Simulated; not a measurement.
Run on In2HgTe4 (I-4, lowered to C2 at the start by one displaced In atom; 7 atoms in the cell): relaxation of the atoms.

Computed with LDA (PW92), default PAW files made with PBE (plane waves).

The change in words: one atom moved by 0.15 angstrom; relax: default → atoms; relax.f_tol: default → 0.001 eV/Å. Reference geometry:
```yaml
crystal:
  lattice:
    - [-3.19195, 3.19195, 6.32886]
    - [3.19195, -3.19195, 6.32886]
    - [3.19195, 3.19195, -6.32886]
  atoms:
    - { symbol: In, position: [0.25000, 0.75000, 0.50000] }
    - { symbol: In, position: [0.50000, 0.50000, 0.00000] }
    - { symbol: Hg, position: [0.00000, 0.00000, 0.00000] }
    - { symbol: Te, position: [0.86262, 0.36810, 0.95698] }
    - { symbol: Te, position: [0.63190, 0.58888, 0.49452] }
    - { symbol: Te, position: [0.41112, 0.90564, 0.04302] }
    - { symbol: Te, position: [0.09436, 0.13738, 0.50548] }
```

Reference input (self-consistent single point, DFT, LDA (PW92), plane waves, default PAW files made with PBE): basis.ecutwfc = 30.9 Ry; kpoints.mp_grid.grid = 3 3 3; hamiltonian.xc = lda; hamiltonian.pseudopotentials = {kind: paw} (the program's default PAW files); scf.occupations.method = fixed. This run's input differs from it in these lines:

```diff
@@ -6,3 +6,3 @@
   atoms:
-    - { symbol: In, position: [0.250000, 0.750000, 0.500000] }
+    - { symbol: In, position: [0.261850, 0.761850, 0.500000] }
     - { symbol: In, position: [0.500000, 0.500000, 0.000000] }
@@ -22,2 +22,4 @@
   occupations: { method: fixed }
+relax:
+  f_tol: 0.001
 output:
```

Log, with long lists cut:

```
   [... SCF lines of the steps left out ...]
relax step   1: F+E_penalty+E_count = -51746.98942845 eV  Δ(F+E_penalty+E_count) = +0.000e0 eV  max|allowed force component| = 6.877e-1 eV/Å  Δτ_max = 0.0000 Å  (7 SCF iters, dr2 threshold 1.00e-7 eV, accepted)
relax step   2: F+E_penalty+E_count = -51747.02785083 eV  Δ(F+E_penalty+E_count) = -3.842e-2 eV  max|allowed force component| = 3.810e-1 eV/Å  Δτ_max = 0.1989 Å  (5 SCF iters, dr2 threshold 2.96e-5 eV, accepted)
relax step   3: F+E_penalty+E_count = -51747.05384473 eV  Δ(F+E_penalty+E_count) = -2.599e-2 eV  max|allowed force component| = 4.354e-2 eV/Å  Δτ_max = 0.0720 Å  (5 SCF iters, dr2 threshold 9.07e-6 eV, accepted)
relax step   4: F+E_penalty+E_count = -51747.05448533 eV  Δ(F+E_penalty+E_count) = -6.406e-4 eV  max|allowed force component| = 1.238e-2 eV/Å  Δτ_max = 0.0121 Å  (4 SCF iters, dr2 threshold 1.19e-7 eV, accepted)
relax step   5: F+E_penalty+E_count = -51747.05462494 eV  Δ(F+E_penalty+E_count) = -1.396e-4 eV  max|allowed force component| = 1.285e-3 eV/Å  Δτ_max = 0.0039 Å  (5 SCF iters, dr2 threshold 9.58e-9 eV, accepted)
relax step   6: F+E_penalty+E_count = -51747.05462600 eV  Δ(F+E_penalty+E_count) = -1.054e-6 eV  max|allowed force component| = 3.190e-5 eV/Å  Δτ_max = 0.0005 Å  (4 SCF iters, accepted)
the relaxation is at rest under the 2 symmetry operations that the run kept from its start: a minimum is not shown …
Stability not checked: this state was not tested for a lower state beside it, because too few of the mixer's solves of this state at the end of the SCF gave a …
Free energy (F): -51747.054626 eV
Internal energy: -51747.054626 eV  (E = F + TS)
E sigma→0 (E₀):  -51747.054626 eV
Fermi energy:    6.300506 eV
--- Forces (eV/Å), atoms counted from 1 ---
  atom   1  In    -0.00000000     0.00000000     0.00002623
  atom   2  In    -0.00000000     0.00000000     0.00000050
   [... lines left out ...]
    - { symbol: Te, position: [0.8670028568223371, 0.3703573233429742, 0.9644499064588807] }
    - { symbol: Te, position: [0.633027055655915, 0.597481000694122, 0.496646121331443] }
    - { symbol: Te, position: [0.4059074168840935, 0.9025529503634564, 0.03555009354111913] }
    - { symbol: Te, position: [0.10083487936267904, 0.13638093432447188, 0.503353878668557] }
```

The run converged. 

Summary of the result:
- Free energy E − TS (on the zero of these files) = -51747.0546 eV
- Top of the valence band (on the code's own zero) = 6.30 eV
- Gap on the k-point mesh = 0.44 eV
- Pressure = -2.29 GPa
- Relaxation steps = 6

The starting cell comes from a database of computed structures (which also holds hypothetical and non-ambient phases and stackings), without a prior relaxation at this level. Its lattice was rescaled by up to half a per cent. For this run, on top of that: one atom moved by 0.15 angstrom. Spin-orbit coupling is off. The program's pressure includes its estimate of the finite-basis (Pulay) stress.

Cost on one core of a shared machine: roughly 2 min.

Keys are those of the program.
